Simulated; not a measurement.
Structure of liquid or glassy (it is in mid-quench) Ge12Sb12Te30Al3 (periodic cell): The frame is taken from the quench, at a set temperature of 797 K (mean kinetic temperature of the ramp that ends there 840 K), run with the CHGNet potential and a short-range wall. The volume is set by the preparation, not predicted. It is a model cell: composition and starting density were chosen by hand, and all elements were melted together. Levels lie close to the Fermi energy in this frame, and no moments were tried. The stretch lasted under a few ps.

```yaml
crystal:
  lattice:
    - [12.21126, 0.00000, 0.00000]
    - [0.00000, 12.21126, 0.00000]
    - [0.00000, 0.00000, 12.21126]
  atoms:
    - { symbol: Ge, position: [0.69253, 0.80470, 0.20617] }
    - { symbol: Ge, position: [0.61164, 0.25367, 0.08973] }
    - { symbol: Ge, position: [0.53761, 0.08421, 0.49496] }
    - { symbol: Ge, position: [0.82731, 0.20753, 0.61163] }
    - { symbol: Ge, position: [0.98767, 0.57594, 0.15428] }
    - { symbol: Ge, position: [0.54297, 0.64861, 0.86278] }
    - { symbol: Ge, position: [0.89337, 0.59890, 0.62333] }
    - { symbol: Ge, position: [0.98191, 0.30042, 0.31984] }
    - { symbol: Ge, position: [0.29213, 0.75005, 0.18407] }
    - { symbol: Ge, position: [0.87471, 0.15037, 0.01311] }
    - { symbol: Ge, position: [0.38491, 0.72510, 0.60688] }
    - { symbol: Ge, position: [0.82160, 0.86595, 0.85403] }
    - { symbol: Sb, position: [0.77272, 0.87664, 0.44422] }
    - { symbol: Sb, position: [0.78067, 0.19030, 0.29525] }
    - { symbol: Sb, position: [0.22255, 0.58878, 0.66177] }
    - { symbol: Sb, position: [0.70992, 0.32147, 0.80382] }
    - { symbol: Sb, position: [0.34140, 0.37372, 0.55052] }
    - { symbol: Sb, position: [0.09839, 0.05114, 0.18810] }
    - { symbol: Sb, position: [0.54541, 0.55104, 0.57974] }
    - { symbol: Sb, position: [0.73586, 0.72886, 0.99669] }
    - { symbol: Sb, position: [0.41366, 0.53003, 0.76530] }
    - { symbol: Sb, position: [0.12536, 0.31913, 0.93060] }
    - { symbol: Sb, position: [0.87315, 0.40928, 0.51361] }
    - { symbol: Sb, position: [0.63551, 0.61160, 0.30141] }
    - { symbol: Te, position: [0.90885, 0.06093, 0.48845] }
    - { symbol: Te, position: [0.83204, 0.98513, 0.18312] }
    - { symbol: Te, position: [0.92298, 0.25477, 0.82031] }
    - { symbol: Te, position: [0.00039, 0.58601, 0.79725] }
    - { symbol: Te, position: [0.30074, 0.79661, 0.94627] }
    - { symbol: Te, position: [0.49381, 0.31418, 0.71728] }
    - { symbol: Te, position: [0.67242, 0.10184, 0.94336] }
    - { symbol: Te, position: [0.39168, 0.24147, 0.02135] }
    - { symbol: Te, position: [0.23934, 0.04163, 0.97015] }
    - { symbol: Te, position: [0.55326, 0.98445, 0.29917] }
    - { symbol: Te, position: [0.51131, 0.83229, 0.02317] }
    - { symbol: Te, position: [0.18656, 0.17182, 0.75877] }
    - { symbol: Te, position: [0.99574, 0.94528, 0.74667] }
    - { symbol: Te, position: [0.69351, 0.01470, 0.62953] }
    - { symbol: Te, position: [0.23621, 0.49104, 0.99047] }
    - { symbol: Te, position: [0.88236, 0.70548, 0.30536] }
    - { symbol: Te, position: [0.44836, 0.97659, 0.67784] }
    - { symbol: Te, position: [0.66228, 0.35260, 0.40290] }
    - { symbol: Te, position: [0.34155, 0.16725, 0.41407] }
    - { symbol: Te, position: [0.55709, 0.45950, 0.01409] }
    - { symbol: Te, position: [0.17583, 0.57498, 0.27448] }
    - { symbol: Te, position: [0.10520, 0.39622, 0.49068] }
    - { symbol: Te, position: [0.97050, 0.81916, 0.00713] }
    - { symbol: Te, position: [0.69469, 0.71874, 0.69106] }
    - { symbol: Te, position: [0.14380, 0.84189, 0.60640] }
    - { symbol: Te, position: [0.38949, 0.80228, 0.37957] }
    - { symbol: Te, position: [0.42442, 0.51187, 0.26240] }
    - { symbol: Te, position: [0.19711, 0.23889, 0.20202] }
    - { symbol: Te, position: [0.89245, 0.38298, 0.11214] }
    - { symbol: Te, position: [0.16455, 0.89053, 0.33921] }
    - { symbol: Al, position: [0.11351, 0.80045, 0.83499] }
    - { symbol: Al, position: [0.40829, 0.13266, 0.83061] }
    - { symbol: Al, position: [0.39948, 0.61161, 0.07510] }
```

These are PBE-D3(BJ), scalar-relativistic without spin-orbit coupling, PAW (unnamed code default set, large-core Te) (plane waves to 420 eV) values and carry that method's errors. Sampling: one k-point at (1/4, 1/4, 1/4); Fermi-Dirac width 0.1 eV; no spin polarisation, though the count of electrons is odd. One k-point is coarse where levels lie close to the Fermi energy, as here: forces can move by some tenths of an eV/Å on a denser mesh.

Question: What static pressure (without the ions' kinetic part) does the frame have on this sampling and cutoff?

Answer: 1.63 GPa

Question: Give the forces on the atoms.

Answer: 
```csv
atom,Fx,Fy,Fz
Ge1,-0.17,0.07,-0.16
Ge2,0.17,-0.37,0.83
Ge3,-0.77,1.02,-0.52
Ge4,-0.75,1.34,1.16
Ge5,0.32,0.63,-0.16
Ge6,1.93,1.47,1.32
Ge7,-0.78,1.16,-0.68
Ge8,0.45,0.06,-0.54
Ge9,-0.82,0.19,0.54
Ge10,0.39,-0.18,0.47
Ge11,0.53,0.54,-0.51
Ge12,-0.71,0.61,-0.21
Sb13,-0.54,-0.56,0.09
Sb14,-0.26,-0.27,-0.35
Sb15,-1.27,0.01,-0.77
Sb16,-0.37,0.42,0.21
Sb17,-0.43,-0.41,-1.01
Sb18,-0.82,-1.43,-0.79
Sb19,0.54,0.67,-1.28
Sb20,-0.22,-0.92,0.55
Sb21,-1.75,-1.20,0.94
Sb22,-0.70,-1.43,0.36
Sb23,-0.72,-0.46,-0.01
Sb24,-0.06,-0.32,0.64
Te25,1.39,-0.44,-1.03
Te26,0.10,-0.51,-0.18
Te27,1.02,-0.12,-1.03
Te28,0.56,-0.09,1.21
Te29,-1.86,-0.31,-0.96
Te30,-0.15,-1.81,-0.14
Te31,-0.29,0.00,-0.54
Te32,0.36,0.11,0.18
Te33,-0.12,-0.75,-0.09
Te34,0.22,0.18,0.03
Te35,1.85,0.33,0.50
Te36,1.03,0.33,-0.56
Te37,-0.43,1.20,-0.70
Te38,0.09,-0.17,0.88
Te39,0.29,1.77,0.10
Te40,0.25,-0.39,0.29
Te41,0.03,-0.45,0.50
Te42,-0.69,0.57,0.41
Te43,0.03,0.49,0.12
Te44,0.55,0.53,-0.62
Te45,-0.36,0.09,0.12
Te46,0.61,0.11,0.23
Te47,0.34,-0.28,1.00
Te48,0.32,-0.53,-0.38
Te49,0.66,-0.44,-0.15
Te50,0.39,-0.37,0.47
Te51,0.12,-0.44,0.57
Te52,0.31,1.84,0.74
Te53,-0.17,-0.21,0.13
Te54,0.19,-0.01,-0.11
Al55,0.01,-1.13,0.04
Al56,-0.40,0.29,-0.58
Al57,0.57,-0.03,-0.55
```
(forces in eV/Å)
